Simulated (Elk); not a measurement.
Input and output of a self-consistent single point for Bi (R-3m, 2 atoms in the cell) (Elk).

Computed with PBEsol, all-electron FP-LAPW, Elk's shipped species files, APW+lo basis with extra local orbitals in Elk 10.2.4.

```xyz
2
Lattice="4.1450 -2.2636 0.0000 4.1450 2.2636 0.0000 2.9088 0.0000 3.7207" Properties=species:S:1:pos:R:3 pbc="T T T"
Bi     2.6680     0.0000     0.8864
Bi     8.5783     0.0000     2.8501
```

Reference input (self-consistent single point, DFT, PBEsol, all-electron FP-LAPW, Elk's shipped species files, APW+lo basis with extra local orbitals): xctype = 22; rgkmax = 8; swidth = 0.00367493 Ha; ngridk = 4 4 4; tforce = true; gmaxvr = 18 1/bohr; lmaxapw = 10; lmaxo = 8; nxlo = 2; lorbcnd = true; lradstp = 2; nrmtscf = 2. This run's input differs from it in these lines:

```diff
@@ -39,2 +39,8 @@
 
+epspot
+  3.7e-16
+
+epsengy
+  3.7e-14
+
 maxscl
```

Output (repeated stretches shortened):

```
│ Self-consistent loop started │
│ Loop number : 1 │
 total energy                :     -43167.4535523
│ Loop number : 2 │
 total energy                :     -43167.3977867
RMS change in Kohn-Sham potential (target) :   0.1052169383     (  0.3700000000E-15)
Absolute change in total energy (target)   :   0.5576550733E-01 (  0.3700000000E-13)
│ Loop number : 3 │
 total energy                :     -43165.8527211
RMS change in Kohn-Sham potential (target) :   0.9362321557E-01 (  0.3700000000E-15)
Absolute change in total energy (target)   :    1.559007021     (  0.3700000000E-13)
│ Loop number : 4 │
   [... lines left out ...]
Absolute change in total energy (target)   :   0.4717730917E-07 (  0.3700000000E-13)
│ Loop number : 98 │
 total energy                :     -43151.7203501
RMS change in Kohn-Sham potential (target) :   0.9871588029E-08 (  0.3700000000E-15)
Absolute change in total energy (target)   :   0.1399894245E-06 (  0.3700000000E-13)
│ Loop number : 99 │
 total energy                :     -43151.7203505
RMS change in Kohn-Sham potential (target) :   0.1016099315E-07 (  0.3700000000E-15)
Absolute change in total energy (target)   :   0.3144377843E-06 (  0.3700000000E-13)
│ Loop number : 100 │
Reached self-consistent loops maximum

Energies :
 Fermi                       :     0.208760715764
 total energy                :     -43151.7203502

Density of states at Fermi energy :    19.52744251
 (states/Hartree/unit cell)

Estimated indirect band gap :   0.2296567467E-01
 from k-point      3 to k-point      3
Estimated direct band gap   :   0.2296567467E-01
 at k-point      3

   [... lines left out ...]
   atom    2                 :    81.20199054     (  0.6786137065E-03)
 total in muffin-tins        :    162.4039811
 total calculated charge     :    165.9985808
 total charge                :    166.0000000
 error                       :   0.1419178582E-02

│ Self-consistent loop stopped │

Forces :
 species :    1 (Bi)
  atom :    1
   Hellmann-Feynman          :    -0.38133152    0.00000000   -0.12669515
   IBS                       :     0.37729681   -0.00000000    0.12535464
   total force               :    -0.00403470   -0.00000000   -0.00134051
   total magnitude           :     0.00425156
  atom :    2
   Hellmann-Feynman          :     0.38133152    0.00000000    0.12669515
   IBS                       :    -0.37729681   -0.00000000   -0.12535464
   total force               :     0.00403470    0.00000000    0.00134051
   total magnitude           :     0.00425156
```

The run ended unconverged after 100 iterations, because its targets lie below the numerical noise: the energy and potential had settled, and their changes only fluctuated at a small level. The estimated band gap is no true gap: it is only the distance between the sampled levels just below and just above the Fermi energy on a coarse k-mesh. Bismuth is a semimetal. 

The starting cell has typed, rounded lattice constants, without a prior relaxation at this level. Its lattice was rescaled by up to half a per cent. One atom was moved a little off its site on purpose. Spin-orbit coupling is off. Values depend on the basis (sphere radii, cutoffs, local orbitals), which need not be converged.

Cost on one core of a shared machine: roughly 3 min.
